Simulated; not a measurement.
Consider a (001) superlattice of 15 layers of CaO and 3 of ZrC (both in the rock salt type), in-plane lattice that of ZrC; the cell holds Ca15O15Zr3C3.

Method: PBE (plane waves to 420 eV, PAW). No spin–orbit coupling. Its k-point mesh 11×11×1, Fermi–Dirac width 0.05 eV.

Problem. Predict its period.

Solution. 
| Item | Value |
|---|---|
| period | 44.00 Å |
| in-plane lattice vector | 3.330 Å |
| strain of bulk CaO held on this lattice, in plane and along the normal | -2.53 %, then +1.53 % |
